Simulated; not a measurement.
## Energy of GeSe (space group No. 194) less that of GeSe (space group No. 62), by level of theory

The No. 194 cell is hypothetical: it was set up in the β-GaS type and relaxed to stacked, buckled GeSe sheets without Ge–Ge bonds. No. 62 is the layered GeS type. No measured value is used here.

```csv
level (code),value (meV/atom)
PBE,(withheld)
PBEsol,103
PBE-D3(BJ),116
```

Problem. What belongs in the gaps?

Solution. 
- PBE, value (meV/atom): 36

PBE-D3(BJ): a distance lies near a switch of the dispersion term, which can move the cell. Each level is taken at its own relaxed cell. The program's density-functional and Hartree–Fock values are scalar-relativistic unless marked +SOC, with PAW data made under PBE.
